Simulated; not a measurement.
This input is the reference run, MoSe₂ in the 2H-MoS2 type structure (space group P6_3/mmc, No. 194; layered, stacked along the Cartesian z axis), computed with Kohn–Sham DFT with the PBE-D3(BJ) functional, run with PAW and 420 eV plane waves, scalar-relativistic without spin-orbit coupling, earlier PAW set:

Input:
```yaml
crystal:
  lattice:
    - [3.2769990627, 0, 0]
    - [-1.6384995314, 2.8379644365, 0]
    - [0, 0, 12.731013438]
  atoms:
    - { symbol: Mo, position: [0.3333333333, 0.6666666667, 0.25] }
    - { symbol: Mo, position: [0.6666666667, 0.3333333333, 0.75] }
    - { symbol: Se, position: [0.3333333333, 0.6666666667, 0.6185174864] }
    - { symbol: Se, position: [0.6666666667, 0.3333333333, 0.1185174864] }
    - { symbol: Se, position: [0.6666666667, 0.3333333333, 0.3814825136] }
    - { symbol: Se, position: [0.3333333333, 0.6666666667, 0.8814825136] }
basis: { ecutwfc: 420, ecutrho_ratio: 4, xc_grid: 2, fft_grid_basis: typed }
kpoints: { mp_grid: { grid: [12, 12, 3] } }
hamiltonian:
  xc: pbe
  dispersion: d3bj
  pseudopotentials: { paw: { folder: ./paw }, kind: paw }
scf: { occupations: { method: fermi_dirac, width: 0.05 }, convergence: { dr2_threshold: 0.0000000006 } }
output: { forces: true, stress: true }
```

Problem. Write the input for this change: strain tensor (xx, yy, zz, yz, xz, xy) = (+1.66, −0.24, +0.74, −1.14, +0.51, −2.03) %, atoms relaxed at fixed cell.

Solution. 
Input:
```yaml
crystal:
  lattice:
    - [3.3313972472, -0.0665230809, 0.0165488453]
    - [-1.7233093017, 2.8644148623, -0.0406272172]
    - [0.0642916179, -0.1451335532, 12.8252229374]
  atoms:
    - { symbol: Mo, position: [0.3333333333, 0.6666666667, 0.25] }
    - { symbol: Mo, position: [0.6666666667, 0.3333333333, 0.75] }
    - { symbol: Se, position: [0.3333333333, 0.6666666667, 0.6185174864] }
    - { symbol: Se, position: [0.6666666667, 0.3333333333, 0.1185174864] }
    - { symbol: Se, position: [0.6666666667, 0.3333333333, 0.3814825136] }
    - { symbol: Se, position: [0.3333333333, 0.6666666667, 0.8814825136] }
basis: { ecutwfc: 420, ecutrho_ratio: 4, xc_grid: 2, fft_grid_basis: typed }
kpoints: { mp_grid: { grid: [12, 12, 3] } }
hamiltonian:
  xc: pbe
  dispersion: d3bj
  pseudopotentials: { paw: { folder: ./paw }, kind: paw }
scf: { occupations: { method: fermi_dirac, width: 0.05 }, convergence: { dr2_threshold: 0.0000000006 } }
relax: { f_tol: 0.005, max_steps: 50 }
output: { forces: true, stress: true }
checkpoint: { write: state.ck, write_every: 1000 }
```
This is the input that was run.

Stability against distortions was not tested.
